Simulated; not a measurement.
## ZrS2: band gap against strain

ZrS2 (1T layered, P-3m1, 21.814 Å³/atom at rest, c along z) under an equal strain ε in the (0001) plane with the normal axis free, as in a coherent film. PBE-D3(BJ) in a plane-wave DFT program (PAW, default set), 420 eV, 10×10×6 Γ-centred mesh, Fermi-Dirac smearing 0.05 eV; ions are relaxed within the symmetry of each cell. Gaps are the smallest over the k-mesh and a band path, without spin-orbit coupling; in all rows the valence edge lies at about 0.0 Å⁻¹ from Γ and the conduction edge at about 1.2 Å⁻¹ from Γ.

Here s stands for strain and Eg for gap.

```csv
strain (%),gap (eV)
-3.00,?
-1.50,0.57
-1.00,0.60
-0.50,0.63
0.00,0.66
```

Q: Fit Eg against s with a straight line, and predict the withheld value at s = -3.00.

A: Means: s -0.75000, Eg 0.615. About the means, the sum of products is 0.075000 and the sum of squares of s is 1.2500; the slope is their ratio. Least squares gives Eg = 0.660 + 0.0600·s. Residuals (row less fit): 0.000, 0.000, 0.000, 0.000; standard error 0.000 (degrees of freedom: 2). Over these rows the gap moves by 6.0 ± 0.3 eV per unit strain. At the withheld row, Eg = 0.660 + 0.0600 × (-3.0) = 0.480 eV. The calculation gives 0.45 eV, 0.030 eV below the prediction (14.3 % of the range of Eg with the withheld row included). The row lies outside the fitted rows, so this is an extrapolation. The fitted rows scatter only by rounding.

Rows are the converged runs of the series near zero and its far end; series whose fitted rows scatter by over a few per cent of the range, as at a crossing or softening among them, aren't shown in this form. Most that stay on the fit to the last digits aren't either.
